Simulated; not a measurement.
Mo: response to strain

Base system: Mo in the bcc (W type) structure (space group Im-3m, No. 229; a = 3.161 Å; relaxed with 0.1 eV smearing). Axes: x, y, z lie along the cube axes.

Strains are applied to the cell and any free atomic positions relax.

All numbers come from PBE (PAW, no SOC).

Candidates:
(a) uniaxial strain ε_zz = +2.50 %
(b) uniaxial strain ε_zz = −3.00 %
(c) uniaxial strain ε_zz = −0.50 %

Notes on the quantities. energy relative to the base: free energy F.

**Question.** Order them by energy relative to the base, highest first.

**Answer.** (b) uniaxial strain ε_zz = −3.00 % (+22 meV/atom), (a) uniaxial strain ε_zz = +2.50 % (+13 meV/atom), (c) uniaxial strain ε_zz = −0.50 % (+0.6 meV/atom)

No phonon test of stability was made. The final runs are not spin-polarised.
